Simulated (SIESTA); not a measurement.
# Short convergence ladders for a (110) slab of GaP (cut from a parent of space group no. 216; 8 atoms in the cell)

```yaml
crystal:
  lattice:
    - [5.46635, 0.00000, 0.00000]
    - [0.00000, 3.86529, 0.00000]
    - [0.00000, 0.00000, 19.79789]
  atoms:
    - { symbol: Ga, position: [0.00000, 0.25000, 0.45119] }
    - { symbol: Ga, position: [0.50000, 0.75000, 0.35357] }
    - { symbol: Ga, position: [0.00000, 0.25000, 0.64643] }
    - { symbol: Ga, position: [0.50000, 0.75000, 0.54881] }
    - { symbol: P, position: [0.25000, 0.25000, 0.35357] }
    - { symbol: P, position: [0.75000, 0.75000, 0.45119] }
    - { symbol: P, position: [0.25000, 0.25000, 0.54881] }
    - { symbol: P, position: [0.75000, 0.75000, 0.64643] }
```

Base method: SIESTA with GGA PBE, numerical atomic orbitals DZP, PseudoDojo PBE standard norm-conserving potentials (rewritten from UPF to PSML).

Base settings: XC.functional = GGA; XC.authors = PBE; potentials = PseudoDojo PBE standard; PAO.BasisSize = DZP; PAO.EnergyShift = 0.01 Ry; MeshCutoff = 400 Ry; kgrid.MonkhorstPack = 2 3 1; OccupationFunction = FD; ElectronicTemperature = 0.02 eV; MaxSCFIterations = 150.

Core times come from one kind of shared machine, to one figure; runs under 30 s give none. Load from other jobs can shift them by a factor of two or more, so the k-point ladder's times show no trend of cost with the mesh.

**The vacuum**

The mesh stays at the base's, so the ladder's end is converged at best in this setting alone.

Only quantities that move along the ladder and can be compared are tabulated; forces are left out, as grid noise moves with the cell; the gap is left out on so coarse a mesh.

| vacuum between outermost atoms (Å) | free energy less the last step's (meV/atom) | core time / last (rough) |
|---|---|---|
| 3.0 | -108.00 | 0.8 |
| 5.0 | -9.40 | 1 |
| 7.0 | 0.03 | 0.9 |
| 10.0 | 0.01 | 1 |
| 14.0 | 0.01 | 1 |
| 20.0 | 0.07 | 0.9 |
| 30.0 | 0.00 | 1 |

Smallest vacuum between outermost atoms (Å) that holds the free energy within 5 meV/atom of the last step, with all finer ones: 7.0; the step before is off by 9.4 meV/atom.

**The k-point mesh**

Only quantities that move along the ladder and can be compared are tabulated.

| kgrid.MonkhorstPack | free energy less the last step's (meV/atom) | largest difference of a force vector from the last step's (eV/Å) | core time / last (rough) |
|---|---|---|---|
| 1 2 1 | 211.51 | 0.574 | 0.5 |
| 2 3 1 | 49.42 | 0.028 | 0.8 |
| 3 4 1 | 14.90 | 0.024 | 0.5 |
| 4 5 1 | 5.00 | 0.012 | 0.6 |
| 5 7 1 | 0.72 | 0.004 | 0.5 |
| 7 10 1 | 0.09 | 0.001 | 0.5 |
| 10 14 1 | 0.01 | 0.000 | 0.4 |
| 11 16 1 | 0.00 | 0.000 | 1 |

Coarsest kgrid.MonkhorstPack that holds the free energy within 0.5 meV/atom of the last step, with all finer ones: 7 10 1; the step before is off by 0.72 meV/atom.

Coarsest kgrid.MonkhorstPack that holds the forces within 0.02 eV/Å of the last step, with all finer ones: 4 5 1; the step before is off by 0.024 eV/Å.

**The cutoff of the real-space grid**

The mesh stays at the base's, so the ladder's end is converged at best in this setting alone.

Only quantities that move along the ladder and can be compared are tabulated; the gap is left out on so coarse a mesh.

| MeshCutoff | free energy less the last step's (meV/atom) | core time / last (rough) |
|---|---|---|
| 200 Ry (213 Ry used) | -6.84 | 0.1 |
| 240 Ry (260 Ry used) | -3.95 | 0.1 |
| 280 Ry (282 Ry used) | -3.03 | 0.1 |
| 340 Ry (379 Ry used) | -1.26 | 0.2 |
| 400 Ry (406 Ry used) | -1.00 | 0.4 |
| 480 Ry (514 Ry used) | -0.46 | 0.4 |
| 600 Ry (635 Ry used) | -0.18 | 0.3 |
| 800 Ry (852 Ry used) | 0.00 | 1 |

Coarsest MeshCutoff that holds the free energy within 5 meV/atom of the last step, with all finer ones: 240 Ry (260 Ry used), at about 0.1 of the last step's time; the step before is off by 6.8 meV/atom.

On the base run: the starting cell has typed, rounded lattice constants, without a prior relaxation at this level. The slab is cut from that crystal, and its faces are unrelaxed. Its lattice was rescaled by up to half a per cent. Spin polarisation is off, though cut faces can carry moments; a gap of a slab can lie between surface states. Values carry the incompleteness of an atom-centred basis. In the base run, forces exceed 1 eV/Å.
